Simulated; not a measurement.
The starting structures come from a database of crystals and need not be the phases stable at ambient conditions.

**Evanescent states of CoAgO2 (P6_3/mmc, not sure to be the ambient phase, 8 atoms a cell, 10.9 Å³ an atom) along the normal of (100)**

All values below come from r2SCAN (plane waves, PAW).

The gap is the functional's own, uncorrected, and κ follows it; spin-orbit coupling is left out. Mid-gap values are interpolated between the computed energies.

Energies count from the valence-band top; κ is the least over a 10×4 mesh across the current.

```tsv
E (eV)	κ (1/Å)	where
0.04	0.118	off Γ
0.10	0.211	off Γ
0.17	0.269	off Γ
0.24	0.310	off Γ
0.32	___	Γ
0.39	___	Γ
0.46	___	Γ
0.53	___	Γ
0.59	___	Γ
0.67	___	Γ
0.73	___	Γ
0.81	___	Γ
0.88	0.174	Γ
0.94	0.145	Γ
1.01	0.109	Γ
1.08	0.050	Γ
```

Problem. Some entries are withheld; supply them.

Solution. 
- 0.32, κ (1/Å): 0.317
- 0.39, κ (1/Å): 0.304
- 0.46, κ (1/Å): 0.290
- 0.53, κ (1/Å): 0.274
- 0.59, κ (1/Å): 0.258
- 0.67, κ (1/Å): 0.240
- 0.73, κ (1/Å): 0.220
- 0.81, κ (1/Å): 0.198
